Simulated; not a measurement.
A 2x2 cell of the 1x1 (111) surface of fcc Ag, relaxed from a rattled start

These are PBE (plane waves to 420 eV, PAW) values and carry that method's errors.

Slab: 16 atoms, 7.1 Å thick at the start (thin: gaps and levels are the slab's own); k 6x6x1, smearing 0.1 eV, dipole-corrected; 8 atoms held, the rest relaxed; no symmetry held; no spin, no spin-orbit, no U.

| Property | Result |
|---|---|
| work function of the top face | 4.44 eV |
| energy released by relaxation from the rattled start (atoms moved by up to 0.16 Å) | 0.23 eV |
| energy gained against the symmetric clean supercell | 0.000 eV |
